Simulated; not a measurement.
Starting geometry of a relaxation of a model of amorphous In12Sn4Zn10O36, as a machine-learned potential (CHGNet) left it. It is a model cell: composition and starting density were chosen by hand, and all elements were melted together.

```yaml
crystal:
  lattice:
    - [9.26348, 0.00000, 0.00000]
    - [0.00000, 9.26348, 0.00000]
    - [0.00000, 0.00000, 9.26348]
  atoms:
    - { symbol: In, position: [0.23707, 0.39438, 0.55224] }
    - { symbol: In, position: [0.06813, 0.49194, 0.26846] }
    - { symbol: In, position: [0.91640, 0.32006, 0.69915] }
    - { symbol: In, position: [0.83580, 0.99002, 0.83027] }
    - { symbol: In, position: [0.45212, 0.13826, 0.51577] }
    - { symbol: In, position: [0.78160, 0.42060, 0.03006] }
    - { symbol: In, position: [0.46265, 0.11616, 0.92593] }
    - { symbol: In, position: [0.69136, 0.04913, 0.19595] }
    - { symbol: In, position: [0.48114, 0.39010, 0.20117] }
    - { symbol: In, position: [0.20195, 0.42206, 0.91987] }
    - { symbol: In, position: [0.77846, 0.94289, 0.49626] }
    - { symbol: In, position: [0.05391, 0.11992, 0.43300] }
    - { symbol: Sn, position: [0.03808, 0.15893, 0.06405] }
    - { symbol: Sn, position: [0.32874, 0.98278, 0.20554] }
    - { symbol: Sn, position: [0.69572, 0.64273, 0.66361] }
    - { symbol: Sn, position: [0.05479, 0.71261, 0.59100] }
    - { symbol: Zn, position: [0.32216, 0.67145, 0.11077] }
    - { symbol: Zn, position: [0.36361, 0.75395, 0.45629] }
    - { symbol: Zn, position: [0.54901, 0.37363, 0.76684] }
    - { symbol: Zn, position: [0.98504, 0.68251, 0.95136] }
    - { symbol: Zn, position: [0.62854, 0.74061, 0.98391] }
    - { symbol: Zn, position: [0.98848, 0.83209, 0.23854] }
    - { symbol: Zn, position: [0.76033, 0.33058, 0.42552] }
    - { symbol: Zn, position: [0.17800, 0.89084, 0.86528] }
    - { symbol: Zn, position: [0.66384, 0.65563, 0.31377] }
    - { symbol: Zn, position: [0.35300, 0.65949, 0.76194] }
    - { symbol: O, position: [0.00952, 0.94605, 0.01462] }
    - { symbol: O, position: [0.06629, 0.48723, 0.71612] }
    - { symbol: O, position: [0.75349, 0.84946, 0.28759] }
    - { symbol: O, position: [0.53718, 0.16049, 0.72427] }
    - { symbol: O, position: [0.54378, 0.63716, 0.81924] }
    - { symbol: O, position: [0.43188, 0.94680, 0.39375] }
    - { symbol: O, position: [0.70861, 0.43977, 0.25327] }
    - { symbol: O, position: [0.66209, 0.95642, 0.98335] }
    - { symbol: O, position: [0.00750, 0.38133, 0.06986] }
    - { symbol: O, position: [0.22105, 0.79925, 0.24619] }
    - { symbol: O, position: [0.86817, 0.21191, 0.90526] }
    - { symbol: O, position: [0.20206, 0.66031, 0.93159] }
    - { symbol: O, position: [0.21885, 0.19473, 0.93194] }
    - { symbol: O, position: [0.98808, 0.34907, 0.44217] }
    - { symbol: O, position: [0.34846, 0.92568, 0.98837] }
    - { symbol: O, position: [0.99386, 0.82038, 0.77325] }
    - { symbol: O, position: [0.18432, 0.59312, 0.44719] }
    - { symbol: O, position: [0.35045, 0.44199, 0.74350] }
    - { symbol: O, position: [0.89819, 0.13271, 0.23437] }
    - { symbol: O, position: [0.18223, 0.13656, 0.23884] }
    - { symbol: O, position: [0.54896, 0.65510, 0.49441] }
    - { symbol: O, position: [0.27025, 0.46074, 0.14636] }
    - { symbol: O, position: [0.86001, 0.65269, 0.51939] }
    - { symbol: O, position: [0.71670, 0.41319, 0.63602] }
    - { symbol: O, position: [0.01219, 0.89313, 0.44635] }
    - { symbol: O, position: [0.22457, 0.16755, 0.57448] }
    - { symbol: O, position: [0.48054, 0.13994, 0.15956] }
    - { symbol: O, position: [0.67038, 0.13487, 0.41853] }
    - { symbol: O, position: [0.25498, 0.79974, 0.64725] }
    - { symbol: O, position: [0.94572, 0.64525, 0.15891] }
    - { symbol: O, position: [0.41987, 0.34240, 0.41535] }
    - { symbol: O, position: [0.80128, 0.60146, 0.88657] }
    - { symbol: O, position: [0.57120, 0.33947, 0.98157] }
    - { symbol: O, position: [0.52731, 0.64443, 0.14453] }
    - { symbol: O, position: [0.90205, 0.10608, 0.62678] }
    - { symbol: O, position: [0.69867, 0.86681, 0.68907] }
```

The numbers are results of PBE, scalar-relativistic without spin-orbit coupling (plane waves to 420 eV, PAW), not measurements. Sampling: the zone centre alone; Fermi-Dirac width 0.02 eV; no spin polarisation. The cell may change its shape at fixed volume.

Bonds are counted up to In-In 3.12 Å, In-Sn 3.09 Å, In-Zn 2.90 Å, In-O 2.58 Å, Sn-Sn 3.06 Å, Sn-Zn 2.87 Å, Sn-O 2.46 Å, Zn-Zn 2.68 Å, Zn-O 2.28 Å, O-O 1.58 Å. Two cations that share two anions don't count as bonded, nor two that share one unless they lie closer than In-In 3.04 Å, In-Sn 3.01 Å, In-Zn 2.82 Å, Sn-Sn 2.97 Å, Sn-Zn 2.79 Å, Zn-Zn 2.61 Å.

What does the relaxation do?

The energy falls by 17 meV/atom in 17 steps, and the largest force component goes from 0.32 to 0.012 eV/Å. Self-consistency was reached. Stress components of up to 5.0 GPa stay. Mean coordination at one set of cut-offs (metal atoms count anions alone where O, N, F or Cl are present): In 5.50 to 5.25, Sn 5.75 to 5.75, Zn 4.00 to 4.00, O 3.58 to 3.50.

Which 6 atoms move most, and how (Å, apart from the cell's own change and a common shift)?


```
atom     dx     dy     dz
----  -----  -----  -----
O45   -0.52   0.46  -0.56
Zn23   0.36  -0.42  -0.55
In12   0.37  -0.19   0.41
O46   -0.33  -0.14   0.08
O52    0.25   0.04   0.24
In7   -0.21  -0.21  -0.14
```
